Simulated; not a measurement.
# Bare Ru wire along [11-20], 7 atoms a period

Calculation: PBE (plane waves to 420 eV, PAW). Mesh 1×1×24. No spin polarisation, so a magnetic state wasn't tested. Periodic along z alone, with about 11 Å of vacuum beside it. An idealised model, cut from the bulk lattice. Symmetry and one short period hold its shape; lower forms weren't sought. Buckling under compression is shut out by symmetry and the short period.

* **period along the axis (7 atoms)**: 2.609 Å
* **largest distance between nuclei across the axis**: 4.70 Å
* **energy over the bulk Ru**: +1559 meV/atom
* **PBE gap**: none (under 0.01 eV)
* **crossings of the Fermi level between Γ and the zone edge (49 points)**: 6, each for both spins (ideal conductance 6 × 2e²/h)
* **work function (PBE)**: 4.56 eV
* **axial stiffness dF/dε**: 190 nN

```xyz
7
Lattice="16.0000 0.0000 0.0000 0.0000 15.5000 0.0000 0.0000 0.0000 2.6087" Properties=species:S:1:pos:R:3 pbc="T T T"
Ru     5.7755     7.7500     1.3044
Ru     7.2267     5.7046     1.3044
Ru     7.2267     9.7954     1.3044
Ru     8.0847     7.7500     0.0000
Ru     9.4644     5.6612     0.0000
Ru     9.4644     9.8388     0.0000
Ru    10.3280     7.7500     1.3044
```
